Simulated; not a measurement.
**A computed series for Ag: response to strain**

The reference is Ag in the fcc (Cu type) structure (space group Fm-3m, No. 225; a = 4.148 Å; relaxed with 0.1 eV smearing). Axes: x, y, z lie along the cube axes.

Strains are applied to the cell and any free atomic positions relax.

Levels (PAW): PBE (420 eV, no spin-orbit coupling); r2SCAN (500 eV, scalar-relativistic without spin-orbit coupling); PBE+SOC (420 eV, with spin-orbit coupling).

Pressures by level, all at the geometries relaxed with PBE:

| case | PBE | r2SCAN | PBE+SOC |
|---|---|---|---|
| base | 0.0 GPa | -3.0 GPa | -0.1 GPa |
| isotropic strain −2.46 % | 8.4 GPa | 5.0 GPa | 8.3 GPa |
| isotropic strain +1.46 % | -3.5 GPa | -6.2 GPa | -3.6 GPa |
| uniaxial strain ε_xx = +4.92 % | -3.7 GPa | -6.4 GPa | -3.9 GPa |
| tensor shear ε_yz = −2.82 % | 0.3 GPa | -2.6 GPa | 0.2 GPa |
| tensor shear ε_yz = −1.59 % | 0.1 GPa | -2.9 GPa | 0.0 GPa |

Single points use the geometry relaxed with PBE. Their cutoffs differ, which shifts pressures a little. The spin-orbit shifts are approximate. Stability against distortions was not tested.
